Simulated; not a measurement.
Structure of molten C₆₀H₈ (periodic cell): The frame is taken from the liquid, at a set temperature of 3500 K (mean kinetic temperature of the stretch 4001 K), run with the CHGNet potential and a short-range wall. The volume is set by the preparation, not predicted. It is a model cell: composition and starting density were chosen by hand, and all elements were melted together. Levels lie close to the Fermi energy in this frame, and no moments were tried. The stretch lasted under a few ps.

```xyz
68
Lattice="8.6665 0.0000 0.0000 0.0000 8.6665 0.0000 0.0000 0.0000 8.6665" Properties=species:S:1:pos:R:3 pbc="T T T"
C      7.3228     5.9249     7.3900
C      7.1338     4.0446     5.1383
C      8.3987     1.2715     6.7019
C      7.7145     3.6802     7.9369
C      6.7153     2.7146     4.4819
C      6.4027     6.9945     6.4681
C      2.8230     7.1669     7.8597
C      2.0181     7.1154     3.3317
C      6.2636     0.1812     4.2904
C      6.0063     1.7164     2.7870
C      3.8509     3.3127     7.0975
C      2.4462     6.2977     5.5027
C      6.1076     6.8689     3.1309
C      3.5371     2.7222     5.7527
C      3.7856     8.3179     0.9414
C      3.5116     5.8402     8.0782
C      2.0241     7.0017     6.5913
C      3.6537     1.7682     4.9229
C      6.6769     1.2794     8.5288
C      1.6198     1.3654     3.7877
C      6.2662     7.9942     2.1044
C      5.9790     8.1443     6.7922
C      1.9537     6.4410     2.1041
C      5.2160     2.0161     0.4330
C      5.3657     6.4474     0.3654
C      7.2845     4.3842     1.9907
C      2.7183     1.8820     3.8986
C      1.4860     0.0690     8.4746
C      6.9927     4.6350     0.4974
C      7.1913     6.5795     5.2792
C      3.3204     5.2244     5.6278
C      7.0651     1.2165     5.0210
C      3.4085     4.1663     4.6669
C      7.3008     4.4184     6.5967
C      6.5913     5.9244     0.3398
C      0.7977     0.2037     7.4100
C      3.6194     4.4660     3.1840
C      7.3967     5.8319     3.1382
C      6.7614     0.5673     3.1116
C      5.3459     2.5096     3.7252
C      4.1387     2.5337     8.2494
C      1.0549     7.8985     6.5401
C      5.3120     7.9986     0.7470
C      3.1530     5.4888     2.1099
C      6.4815     7.6050     4.4544
C      1.7044     1.5780     8.6376
C      4.2569     5.6586     0.6776
C      7.5042     2.2096     7.6163
C      1.4390     6.2025     4.4508
C      8.2415     0.8972     5.4813
C      1.3039     8.5304     3.9455
C      2.8059     8.1975     8.6467
C      4.7240     1.7269     1.8022
C      3.6652     4.6104     7.0138
C      2.7797     2.0033     0.7067
C      6.0552     0.1018     8.2090
C      0.7484     8.2977     5.2557
C      4.5685     3.6810     3.7397
C      3.5659     1.1392     1.6051
C      6.9248     5.3363     4.6192
H      8.1595     3.7791     2.2732
H      6.3120     4.2516     2.2961
H      6.9367     2.3935     2.3977
H      1.1124     6.5971     1.4784
H      1.0920     2.2212     3.1234
H      8.5747     6.6123     4.6405
H      5.6809     0.0840     5.9579
H      8.3039     6.0430     3.4926
```

Method: PBE, scalar-relativistic without spin-orbit coupling (plane waves to 420 eV, PAW). Sampling: one k-point at (1/4, 1/4, 1/4); Fermi-Dirac width 0.1 eV; no spin polarisation. One k-point is coarse where levels lie close to the Fermi energy, as here: forces can move by some tenths of an eV/Å on a denser mesh.

**Question.** What static pressure (without the ions' kinetic part) does the frame have on this sampling and cutoff?

**Answer.** 0.89 GPa

**Question.** Predict the force on each atom.

**Answer.** 
```
atom     Fx      Fy     Fz
----  -----  ------  -----
C1    -4.09    0.70  -3.16
C2    -1.44    0.54   2.35
C3     2.23    0.93   7.21
C4    -4.21   -0.50  -2.85
C5    -1.06   -1.74   5.07
C6     7.05   -7.75   2.56
C7     1.65  -10.35  -6.43
C8    -4.50    2.42   2.63
C9     2.25    3.71   4.21
C10   -1.03    3.34  -7.05
C11    0.41   -4.44  -2.17
C12   -1.22   -2.98  -0.15
C13    4.44    2.48  -1.33
C14    0.03    5.79   4.20
C15    0.54    5.35   2.29
C16    0.95   -1.24  -0.22
C17    3.78    0.60   4.63
C18   -0.11   -3.40  -4.08
C19   -1.83    5.17  -1.54
C20   -7.87   -1.63  -4.54
C21   -1.15   -0.17   1.79
C22   -1.59    4.77   4.74
C23    3.90   -1.53   1.94
C24   -0.01    1.40  -1.04
C25   -0.32    3.04   3.18
C26    2.32    3.48  -0.17
C27    7.36   -1.47   3.16
C28    3.48    7.42   6.53
C29    3.55   -3.45   1.14
C30   -4.26    2.61  -0.87
C31    1.16   -2.62   2.63
C32   -4.45    5.98  -5.55
C33    2.36    1.01   0.81
C34    2.05    1.10   5.32
C35    2.69   -2.66  -5.29
C36   -5.88    1.39  -3.57
C37   -2.44    2.80  -2.41
C38   -8.63   -4.73  -1.72
C39   -4.47   -2.58  -6.55
C40    3.73    3.63   5.63
C41   -0.15   -1.29   4.26
C42   -1.51   -0.33  -5.04
C43    0.55   -1.02  -0.26
C44    1.62   -2.03  -0.52
C45    0.18   -9.61  -3.75
C46    1.41    0.27   3.22
C47   -4.78   -1.29   1.53
C48    0.45   -2.21   3.00
C49    0.70    2.04  -1.03
C50    5.33   -3.20   0.63
C51    1.47   -2.20  -0.11
C52   -1.10   -0.35   2.37
C53    8.15    0.34  -2.48
C54   -2.25   10.13  -0.01
C55    0.22   -0.38  -3.54
C56   -1.35   -2.44  -1.11
C57   -3.26    3.40  -4.27
C58   -0.31    0.94  -1.64
C59   -2.63   -3.73  -1.64
C60    2.57   -1.40  -2.96
H61   -0.58   -0.25  -0.11
H62   -2.17   -1.36   1.41
H63   -2.42   -0.81  -0.64
H64   -0.11    0.19  -1.68
H65   -0.63   -2.08   0.85
H66    1.71   -0.32   1.96
H67   -0.76    0.98   0.77
H68    4.26    1.60  -0.52
```
(forces in eV/Å)
